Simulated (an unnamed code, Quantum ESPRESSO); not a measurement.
An unnamed-code input for a self-consistent single point of PbS2 (I4/mcm, 6 atoms in the cell) (DFT, LDA (PW92), plane waves, PAW files made with PBE):

Unnamed-code input:
```yaml
crystal:
  lattice:
    - [-3.01346600, 3.01346600, 3.70106800]
    - [3.01346600, -3.01346600, 3.70106800]
    - [3.01346600, 3.01346600, -3.70106800]
  atoms:
    - { symbol: Pb, position_ang: [0.00000000, -0.00000000, 5.55160200] }
    - { symbol: Pb, position_ang: [0.00000000, 0.00000000, 1.85053400] }
    - { symbol: S, position_ang: [3.73085172, 0.71738572, -0.00000000] }
    - { symbol: S, position_ang: [-0.71738572, 2.29608028, 3.70106800] }
    - { symbol: S, position_ang: [2.29608028, 0.71738572, 3.70106800] }
    - { symbol: S, position_ang: [0.71738572, 2.29608028, -0.00000000] }
kpoints:
  mp_grid:
    grid: [4, 4, 4]
hamiltonian:
  xc: lda
  pseudopotentials:
    paw: { folder: ./paw }
    kind: paw
scf:
  occupations:
    method: fermi_dirac
    width: 0.0037 Ry
output:
  forces: true
  eigenvalues: true
  stress: true
```

Write the same calculation as an input for Quantum ESPRESSO.

One input that does it (others would too):

```fortran
&CONTROL
    calculation = 'scf'
    outdir = './tmp/'
    pseudo_dir = './'
    tprnfor = .true.
    tstress = .true.
/
&SYSTEM
    ibrav = 0
    celldm(1) = 10.666471856
    nat = 6
    ntyp = 2
    ecutwfc = 40
    ecutrho = 200
    occupations = 'smearing'
    smearing = 'fermi-dirac'
    degauss = 0.0036749
/
&ELECTRONS
    conv_thr = 1e-10
/
ATOMIC_SPECIES
Pb   207.2000  pb_lda_v1.uspp.F.UPF
S     32.0600  s_lda_v1.4.uspp.F.UPF
ATOMIC_POSITIONS {crystal}
Pb    0.750000000    0.750000000    0.000000000
Pb    0.250000000    0.250000000    0.000000000
S     0.119030000    0.619030000    0.738060000
S     0.880970000    0.380970000    0.261940000
S     0.619030000    0.880970000    0.500000000
S     0.380970000    0.119030000    0.500000000
K_POINTS {automatic}
4 4 4  0 0 0
CELL_PARAMETERS {alat}
  -0.533880884     0.533880884     0.655699934
   0.533880884    -0.533880884     0.655699934
   0.533880884     0.533880884    -0.655699934
```

Basis, cutoffs, solver keys and any potentials are the target program's own. This input uses DFT, LDA (PZ), plane waves, GBRV 1.5 ultrasoft (LDA) pseudopotentials. LDA parametrisations can differ slightly between programs. The width in Ry is rounded to four decimals.

The starting cell comes from a database of computed structures (which also holds hypothetical and non-ambient phases and stackings), without a prior relaxation at this level. For this run, on top of that: lattice scaled by 0.98.
